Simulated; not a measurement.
Functionals compared on the (110) surface of antifluorite Mg2Si in its 1x1 cell (cut with top plane 2 Mg + Si, bottom plane 2 Mg + Si), outermost plane spacing 2.25 Å in the ideal cut, in the program (plane waves, PAW). The structure was relaxed with PBE; the other rows are single points on it, each with its references at the same level. Cutoff 420 eV (500 eV for r2SCAN). HSE06 used the coarser mesh 4x3x1.

Slab: 18 atoms, Mg12Si6, 11.2 Å thick at the start; k 6x4x1, smearing 0.025 eV, dipole-corrected; all atoms relaxed; start symmetry kept, larger cells not searched; no spin, no spin-orbit, no U. These notes are the PBE run's.

A dash marks a value that is undefined for that row or was read on another mesh.

```
functional  surface energy (J/m²)  gap of the slab on its k-mesh (eV)  highest filled level below the top vacuum level (eV)           rough cost of the single point
----------  ---------------------  ----------------------------------  ----------------------------------------------------  ---------------------------------------
PBE                          0.79                                0.43                                                  3.88                                        –
LDA                          0.89                                0.38                                                  4.04   about 70 core-seconds (a rough figure)
PBEsol                       0.86                                0.37                                                  3.92   about 70 core-seconds (a rough figure)
RPBE                         0.72                                0.45                                                  3.81                  roughly 90 core-seconds
r2SCAN                       0.89                                0.64                                                  4.01  about 3.0 core-minutes (a rough figure)
HSE06                        0.86                                   –                                                     –                  roughly 24 core-minutes
```

The program is a quantum-chemistry and plane-wave code.
